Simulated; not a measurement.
**Amorphous Hf$_{6}$Si$_{18}$O$_{48}$**

It comes from a melt-quench run on a machine-learned potential (CHGNet), relaxed afterwards by DFT. O atoms were pushed apart under 1.9 Å during the dynamics, to hinder bonds among them. The hot cell started wider than the set density and was brought back towards it in steps. It is the lowest in DFT energy of 2 quenches. It is a model cell: composition and starting density were chosen by hand, and all elements were melted together. No dispersion term was used. Cycles of charging and discharging annealed it further.

Methods: PBE, scalar-relativistic without spin-orbit coupling; r2SCAN, scalar-relativistic without spin-orbit coupling; HSE06, scalar-relativistic without spin-orbit coupling. Geometry, pressure, stress and energy are those of the PBE run. Its sampling: a 2×2×2 Γ-centred mesh; Fermi-Dirac width 0.02 eV; no spin polarisation. Other functionals are single points at the zone centre (r2SCAN at 500 eV; exact exchange cut at the cell's faces), free to take moments where seeds were set. At PBE the levels at the filled edge of the gap are localised (band-tail or defect states), and the nearest spread-out levels lie 4.6 eV apart at the zone centre.

The number of atoms in the cell comes out as 72 and the density (volume relaxed, without dispersion) is 3.59 g/cm³. The volume per atom is 15.06 Å³ and the pressure on a 2×2×2 Γ-centred mesh comes out as -0.32 GPa. The largest force and stress component on that mesh (the relaxation ran on the zone centre alone) is 0.02 eV/Å and 2.0 GPa and the energy relative to HfSiO4 (I4_1/amd) + alpha cristobalite (lowest mix at this level among the phases computed, not always the ambient ones) is 0.118 eV/atom. The level gap on a 2×2×2 Γ-centred mesh (PBE) comes out as 3.95 eV, the level gap at the zone centre (PBE) comes out as 3.95 eV and the level gap at the zone centre (r2SCAN) is 4.39 eV. The level gap at the zone centre (HSE06) is 5.52 eV.

Bonds are counted up to Hf-Hf 3.34 Å, Hf-Si 2.89 Å, Hf-O 2.74 Å, Si-Si 2.60 Å, Si-O 1.90 Å, O-O 1.58 Å. Two cations that share two anions don't count as bonded, nor two that share one unless they lie closer than Hf-Hf 3.25 Å, Hf-Si 2.81 Å, Si-Si 2.38 Å.

```json
{
 "Mean coordination of Hf by anions": "5.33 (1 with 4, 2 with 5, 3 with 6)",
 "Mean coordination of Si by anions": "4.00 (18 with 4)",
 "Mean coordination of O": "2.17 (40 with 2, 8 with 3)",
 "Mean Si-O bond": "1.636 Å (spread 0.022 Å, 72 counted)",
 "Mean Hf-O bond": "2.111 Å (spread 0.197 Å, 32 counted)"
}
```

Its density started from a set value of 3.86 g/cm³. The quench (nominally 240 K/ps over its main leg) was far faster than any real one, so the model tends to hold more defects than a real film. A cell of this size samples the disorder only roughly. The volume was free in the relaxation, at fixed shape. Stress components on the final sampling reach 2.0 GPa. Cycles of charging lowered its energy after that relaxation.
